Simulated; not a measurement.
The boundary is one mirror-built cell; no search for the lowest one was made.

System: mirror twin boundary on (101) in CoPdO2 (R-3m), on a plane of Pd, the half below it mirrored, close pairs merged, in-plane lattice of the filed cell; relaxed on a coarser mesh with the in-plane cell held.

Zero-bias coherent transport, averaged over 0.1 eV about the Fermi level.

Values are means of three energies within 0.05 eV of the Fermi level, on a potential converged at a Fermi-Dirac width of 0.05 eV. Resistances leave out the leads' Sharvin resistance. Spin polarisation and spin-orbit coupling are left out, so magnetism at the boundary, which merging leaves short of oxygen, was not tried.

### Question
Give the specific resistance of the junction and the share of channels that pass that the program with PBE yields.

### Answer
AR = 0.40 × 10⁻¹⁵ Ω m²; 87 % of the channels of the narrower lead pass.
